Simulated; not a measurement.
The starting structures come from a database of crystals and need not be the phases stable at ambient conditions.

 Where the default PAW files enter, the runs use the earlier of the program's two default sets.

Crystal: Ba(MgSb)2 (P-3m1, not sure to be the ambient phase, 5 atoms a cell, 32.7 Å³ an atom); both levels run on this one cell.

Complex bands along the normal of (001) by the program (plane waves, PAW, no spin-orbit coupling). r2SCAN gives a gap of 1.21 eV and a slowest mid-gap decay of 0.119 1/Å.

**Question.** What does PBE give on the same cell, and what does that do to the current through 2 nm?

**Answer.** Gap 0.88 eV, κ = 0.095 1/Å. The mid-gap transmission through 2 nm changes by exp(2 × 20 × (0.119 − 0.095)) = a factor of 2.6 against r2SCAN.

The program is a first-principles code.
